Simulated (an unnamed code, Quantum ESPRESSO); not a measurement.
An unnamed-code input for a self-consistent single point of AgAu3 (Pm-3m, 4 atoms in the cell) (DFT, LDA (PW92) with spin-orbit coupling, plane waves, PAW files made with PBE):

Unnamed-code input:
```yaml
crystal:
  lattice:
    - [4.121630, 0.000000, 0.000000]
    - [0.000000, 4.121630, 0.000000]
    - [0.000000, 0.000000, 4.121630]
  atoms:
    - { symbol: Ag, position: [0.500000, 0.500000, 0.500000] }
    - { symbol: Au, position: [0.500000, 0.000000, 0.000000] }
    - { symbol: Au, position: [0.000000, 0.500000, 0.000000] }
    - { symbol: Au, position: [0.000000, 0.000000, 0.500000] }
basis:
  ecutwfc: 420.0 eV
kpoints:
  mp_grid: { grid: [6, 6, 6] }
hamiltonian:
  xc: lda
  pseudopotentials: { paw: { folder: ./paw }, kind: paw_fr }
magnetization:
  noncollinear: true
  spin_orbit: true
scf:
  occupations: { method: fermi_dirac, width: 0.1 eV }
output:
  forces: true
  eigenvalues: true
  stress: true
```

### Question
Write the same calculation as an input for Quantum ESPRESSO.

### Answer
One input that does it (others would too):

```fortran
&control
   calculation = 'scf'
   prefix = 'agau3'
   outdir = './work'
   pseudo_dir = './'
   tprnfor = .true.
   tstress = .true.
/
&system
   ibrav = 0
   nat = 4
   ntyp = 2
   ecutwfc = 85
   occupations = 'smearing'
   smearing = 'fd'
   degauss = 0.0073499
   noncolin = .true.
   lspinorb = .true.
   input_dft = 'pz'
/
&electrons
   conv_thr = 1e-10
   mixing_beta = 0.5
/
ATOMIC_SPECIES
Ag   107.8682  Ag.upf
Au   196.9666  Au.upf
ATOMIC_POSITIONS bohr
Ag    3.8943759435    3.8943759435    3.8943759435
Au    3.8943759435    0.0000000000    0.0000000000
Au    0.0000000000    3.8943759435    0.0000000000
Au    0.0000000000    0.0000000000    3.8943759435
K_POINTS automatic
6 6 6  0 0 0
CELL_PARAMETERS angstrom
   4.1216300000     0.0000000000     0.0000000000
   0.0000000000     4.1216300000     0.0000000000
   0.0000000000     0.0000000000     4.1216300000
```

Basis settings and potentials, where a program has them, do not carry over. This input uses DFT, LDA (PZ), spin-orbit coupling, plane waves, PseudoDojo fully relativistic norm-conserving (PBE) pseudopotentials. LDA parametrisations can differ slightly between programs. Both were run: pressure -11.00 GPa in the unnamed code and -10.24 in Quantum ESPRESSO. The unnamed code's pressure is the one without its finite-basis correction.

On Quantum ESPRESSO: the starting cell comes from a database of computed structures (which also holds hypothetical and non-ambient phases and stackings), without a prior relaxation at this level. With a pressure of about -10 GPa the cell is away from its equilibrium volume at this level.

On the unnamed code: the starting cell comes from a database of computed structures (which also holds hypothetical and non-ambient phases and stackings), without a prior relaxation at this level. With a pressure of about -11 GPa the cell is away from its equilibrium volume at this level.
